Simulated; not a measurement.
# What tensor shear ε_xy = −1.96 % does to Rb2TlRhF6

Start from Rb$_{2}$TlRhF$_{6}$ (space group Fm-3m, No. 225; a = 9.0553 Å; a cell from a computed database, its experimental status unchecked). Axes: x, y, z lie along the cube axes.

One thing is altered: tensor shear ε_xy = −1.96 % (engineering shear γ = -0.0392), atoms relaxed at fixed cell.

Method: PBEsol, PAW, cutoff 420 eV, scalar-relativistic without spin-orbit coupling. Γ-centred 7×7×7 mesh, Fermi–Dirac width 0.05 eV.

The volume per atom is still 18.56 Å³ and the shortest interatomic distance stays essentially unchanged (1.982 Å against 1.981 Å). The energy is nearly the same and the pressure (mean of the normal stresses, compression positive) goes from zero to 0.9 kbar. The band gap shrinks by 0.04 eV (1.89 eV → 1.85 eV) and the gap character is indirect, X → Σ₀–Γ (33 % along). The smallest direct gap drops by 0.04 eV (1.94 eV → 1.90 eV) and the largest internal atomic displacement comes out as 0.093 Å. The stress (xx, yy, zz, yz, xz, xy; compression positive) amounts to (0.07, 0.07, 0.12, 0.00, 0.00, -0.02) GPa.

Spin-orbit coupling, missing from the scalar runs, can matter with Tl. The cells carry an imposed strain or load. Whether these cells are dynamically stable was not tested. k-point labels follow each cell's own Brillouin zone.
